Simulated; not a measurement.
Base system: TaS$_{2}$ in the CdI2 type structure (space group P-3m1, No. 164; a = 3.3288 Å, c = 5.7855 Å; layered, stacked along the Cartesian z axis).

(Cell as relaxed with PBE-D3(BJ).)

Levels (PAW): PBE-D3(BJ) (420 eV, without spin-orbit coupling); r2SCAN+rVV10 (500 eV, scalar-relativistic without spin-orbit coupling).

Each level relaxes its own structure.

```
base                 PBE-D3(BJ)  r2SCAN+rVV10
-------------------  ----------  ------------
volume per atom        18.51 Å³      19.48 Å³
lattice parameter a     3.329 Å       3.366 Å
band gap                   zero          zero
```

Modification: a free-standing slab of 2 layers (6 atoms, 3 a layer) is cut normal to the stacking axis, with 15 Å of vacuum and the in-plane cell relaxed.

| quantity | PBE-D3(BJ) | r2SCAN+rVV10 |
|---|---|---|
| excess energy per area of both faces (slab less bulk energy over the cell's area: twice a surface energy) (uncertain by up to 0.10 J/m²) | 0.6 J/m² | (withheld) |
| shortest interatomic distance | 2.466 Å | (withheld) |
| thickness between the outermost nuclei | 8.90 Å | (withheld) |

Predict the r2SCAN+rVV10 column.


- excess energy per area of both faces (slab less bulk energy over the cell's area: twice a surface energy) (uncertain by up to 0.10 J/m²), r2SCAN+rVV10: 0.4 J/m²
- shortest interatomic distance, r2SCAN+rVV10: 2.466 Å
- thickness between the outermost nuclei, r2SCAN+rVV10: 9.01 Å

PBE-D3(BJ)'s excess energy per area of both faces lies 0.2 J/m² above r2SCAN+rVV10's; PBE-D3(BJ)'s thickness between the outermost nuclei lies 0.118 Å below r2SCAN+rVV10's; the two agree on the shortest interatomic distance. Neither level is exact; r2SCAN+rVV10 is the comparison here, not a measurement.

Slab and bulk use different k-meshes, which limits the precision of the excess energy. No phonon test of stability was made. The final runs are not spin-polarised. An odd electron count without spin: TaS2.
